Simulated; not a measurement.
**The (0001) surface of hexagonal La2O3 in its 1x1 cell (cut with top plane O, bottom plane O), outermost plane spacing 0.66 Å in the ideal cut**

Level of theory: PBE (plane waves to 420 eV, PAW).

Model: 10-atom slab, La4O6, 10.6 Å thick at the start, 8x8x1 mesh, Fermi-Dirac 0.025 eV, dipole correction, all atoms relaxed; start symmetry kept, larger cells not searched; no spin, no spin-orbit, no U.

```yaml
surface energy (mean of both faces): 0.64 J/m²
surface_energy_before_relaxation: 0.64 J/m²
gap_of_the_slab_on_its_k_mesh: 4.02 eV
highest_filled_level_below_the_top_vacuum_level: 5.56 eV
energy_released_by_relaxation: 0.014 eV
cost: about 120 core-seconds (a rough figure)
```
